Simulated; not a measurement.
Data:

```yaml
crystal:
  lattice:
    - [0.00000, 3.12042, 3.12042]
    - [3.12042, 0.00000, 3.12042]
    - [3.12042, 3.12042, 0.00000]
  atoms:
    - { symbol: Al, position: [0.00000, 0.00000, 0.00000] }
    - { symbol: Sb, position: [0.75000, 0.75000, 0.75000] }
```

All values below come from PBEsol with spin-orbit coupling, rigid bands (plane waves, PAW). Condition of this run: hydrostatic pressure -2 GPa (the target of the relaxation). How the cell was made: cell and atoms relaxed with PBEsol, then loaded as said.

**Question.** Predict the electron conductivity mass (n e² τ/σ) at 300 K, by direction if it differs.

**Answer.** 0.23 mₑ.

**Question.** Predict the hole conductivity mass (n e² τ/σ) at 300 K, by direction if it differs.

**Answer.** 0.41 mₑ.

**Question.** And the band gap?

**Answer.** 0.96 eV at this level; semilocal functionals usually fall short of the measured gap.

Rigid bands, one relaxation time for all states, no polarons.
